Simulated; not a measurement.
Consider Hf vacancy in HfC (Fm-3m), neutral cell. The step: a nearby Hf atom hops onto the vacant site; the atom moves 3.23 Å along (0.00, -0.49, -0.49) of the unit cell; the moving atom starts with neighbours 2 C at 2.31, 2 C at 2.32, 2 C at 2.35 Å and ends with 2 C at 2.31, 2 C at 2.32, 2 C at 2.35 Å. DFT values are from the program (plane-wave PAW, 420 eV unless said) in a cell of 64 host sites, spin-restricted, static, with no finite-size correction. Forms of the defect that were not tried may lie lower. The start lies 0.51 eV above the lowest site run (PBE). For the PBE band: the saddle point's order was not checked, and it lies on a symmetry element of the cell, where a band can be held.

| Level | Forward barrier (eV) | Cost of the band or of the saddle's single point |
|---|---|---|
| CHGNet universal potential (has no charge state), its own band | 4.20 | - |
| PBE, a 2×2×2 k-point mesh shifted by half a step, band relaxed | 5.67 | very roughly 3 core-hours |
| PBE, a 3×3×3 k-point mesh shifted by half a step, same geometries | 5.68 | around 19 core-minutes (rough) |
| r2SCAN at 500 eV, a 2×2×2 k-point mesh shifted by half a step, same geometries | … | very roughly 9 core-minutes |

What belongs in the gaps?


- r2SCAN at 500 eV, a 2×2×2 k-point mesh shifted by half a step, same geometries, Forward barrier (eV): 5.79

The program is a first-principles code.
